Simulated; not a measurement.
# Planar faults of Al

In-plane lattice held at the perfect crystal's; energies per fault against the perfect crystal. Materials are held in the type named, stable or not.

Method: PBE (plane waves to 420 eV, PAW). Scalar-relativistic, without spin–orbit coupling.

| fault | layers in the cell | energy (mJ/m²) | excess height (Å) |
|---|---|---|---|
| extrinsic fault in 3C | 10 | 115 | +0.06 |
| E fault in 2H | 11 | -245 | -0.06 |
| I1 fault in 2H | 12 | -90 | -0.01 |
| I2 fault in 2H | 14 | [?] | -0.03 |
| intrinsic fault in 3C | 8 | 115 | +0.06 |
| twin boundary in 3C | 12 | 55 | +0.03 |

Problem. Complete the blanks.

Solution. 
- I2 fault in 2H, energy (mJ/m²): -165
